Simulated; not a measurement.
Levels about the gap of amorphous zirconia (Zr$_{40}$O$_{80}$) (120 atoms in a cell of 1480 Å³, 5.53 g/cm³; zone centre alone, so wide bands show as single levels with stretches between that a denser mesh fills), at the geometry that PBE relaxed, where it gives 0.0 GPa on a denser mesh. The participation number counts the atoms over which a state spreads; weights are charges in smoothed Voronoi cells. The levels come from a single point, so bond lengths are those of that geometry. Method of the levels: PBE, scalar-relativistic without spin-orbit coupling. Sampling: the zone centre alone; Fermi-Dirac width 0.02 eV; no spin polarisation. At PBE the levels at the filled edge of the gap are localised (band-tail or defect states).

It comes from a melt-quench run on a machine-learned potential (CHGNet), relaxed afterwards by DFT. O atoms were pushed apart under 1.9 Å during the dynamics, to hinder bonds among them. The hot cell started wider than the set density and was brought back towards it in steps. It is the lowest in DFT energy of 4 quenches. It is a model cell: composition and starting density were chosen by hand, and all elements were melted together. No dispersion term was used. Its density started from a set value of 5.47 and ended at 5.53 g/cm³. The quench (nominally 120 K/ps over its main leg) was far faster than any real one, so the model tends to hold more defects than a real film. One small periodic cell is one sample of the glass; other quenches scatter about these values. Volume and shape were free in the relaxation.

```
E - E(highest filled), eV  filling  participation number        largest on  weight O  weight Zr
-------------------------  -------  --------------------  ----------------  --------  ---------
-0.32                       filled                  22.3   O, 3 neighbours      0.94       0.06
-0.31                       filled                  20.0   O, 3 neighbours      0.95       0.05
-0.23                       filled                  24.4   O, 2 neighbours      0.95       0.05
-0.18                       filled                  21.3   O, 3 neighbours      0.95       0.05
-0.12                       filled                  17.5   O, 3 neighbours      0.94       0.06
-0.10                       filled                   9.9   O, 2 neighbours      0.94       0.06
0.00                        filled                   8.4   O, 4 neighbours      0.95       0.05
3.26                         empty                  20.6  Zr, 8 neighbours      0.35       0.65
3.39                         empty                  36.2  Zr, 6 neighbours      0.35       0.65
3.41                         empty                  20.9  Zr, 6 neighbours      0.36       0.64
3.50                         empty                  26.0  Zr, 6 neighbours      0.35       0.65
3.56                         empty                  31.9  Zr, 6 neighbours      0.35       0.65
3.60                         empty                  43.6  Zr, 6 neighbours      0.35       0.65
3.65                         empty                  28.5  Zr, 6 neighbours      0.33       0.67
```

Most localised among these is the filled level at +0.00 eV, on a O atom, which has 4 neighbours (Zr 2.03 Å, Zr 2.18 Å, Zr 2.36 Å, Zr 2.74 Å).
